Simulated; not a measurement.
# A computed series for SnO2: response to strain

The parent structure is SnO2 in the rutile structure (space group P4_2/mnm, No. 136; a = 4.8276 Å, c = 3.2379 Å). Axes: x, y, z lie along a, b, c of the conventional cell.

Strains are applied to the cell and any free atomic positions relax; under biaxial strain the out-of-plane vector relaxes too; under stress the whole cell relaxes.

Method: Kohn–Sham DFT with the PBE functional, run with PAW and 420 eV plane waves, without spin-orbit coupling, earlier PAW set.

Notes on the quantities. energy relative to the base: free energy F.

```json
[
 {"change": "base", "electron mass": "0.16 mₑ along c, 0.17 mₑ across (at Γ)", "band gap": "0.68 eV", "shortest interatomic distance": "2.089 Å", "energy relative to the base": "0 meV/atom"},
 {"change": "biaxial strain −4.06 %, plane normal [001], relaxed out of plane", "electron mass": "0.17 mₑ (at Γ)", "band gap": "1.05 eV", "shortest interatomic distance": "2.014 Å", "energy relative to the base": "–"},
 {"change": "isotropic strain +0.67 %", "electron mass": "–", "band gap": "0.48 eV", "shortest interatomic distance": "2.101 Å", "energy relative to the base": "+2.7 meV/atom"},
 {"change": "uniaxial strain ε_xx = +1.63 %", "electron mass": "0.15 mₑ along z, 0.16 mₑ across (at Γ)", "band gap": "0.56 eV", "shortest interatomic distance": "2.094 Å", "energy relative to the base": "+2.1 meV/atom"},
 {"change": "uniaxial strain ε_yy = +1.40 %", "electron mass": "0.15 mₑ along z, 0.16 mₑ across (at Γ)", "band gap": "0.57 eV", "shortest interatomic distance": "2.094 Å", "energy relative to the base": "+1.6 meV/atom"},
 {"change": "uniaxial stress, 1 GPa compression along x", "electron mass": "0.16 mₑ along z, 0.17 mₑ across (at Γ)", "band gap": "0.70 eV", "shortest interatomic distance": "2.089 Å", "energy relative to the base": "+0.4 meV/atom"},
 {"change": "uniaxial stress, 2 GPa compression along x", "electron mass": "0.16 mₑ along z, 0.17 mₑ across (at Γ)", "band gap": "0.73 eV", "shortest interatomic distance": "2.086 Å", "energy relative to the base": "+1.4 meV/atom"}
]
```

Masses are band curvatures over ±0.01 Å⁻¹ around the edge. Beyond what the load breaks, stability against distortions was not tested. The base started in Pnnm and relaxed to P4_2/mnm at this level.
